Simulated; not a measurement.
The reference is ZnNi in the CsCl type structure (space group Pm-3m, No. 221; a = 2.842 Å; not spin-polarised; relaxed with 0.1 eV smearing). Axes: x, y, z lie along the cube axes.

The values are results of PBEsol (PAW, no spin-orbit coupling), not measurements.

One thing is altered: the symmetric strain tensor [-0.0168 -0.0090 -0.0011; -0.0090 0.0087 -0.0030; -0.0011 -0.0030 0.0057]; the atoms relax in the strained cell.

Problem. What does the calculation give for the stress and energy relative to the base after the change?

Solution. The stress (xx, yy, zz, yz, xz, xy; compression positive) amounts to (0.3, 0.7, 0.6, 0.8, 0.3, 2.2) GPa; the energy goes up by 1.5 meV/atom.

Whether these cells are dynamically stable was not tested. Starting moments died away, wholly or in part, for the base; another magnetic solution may exist. The final runs are not spin-polarised.
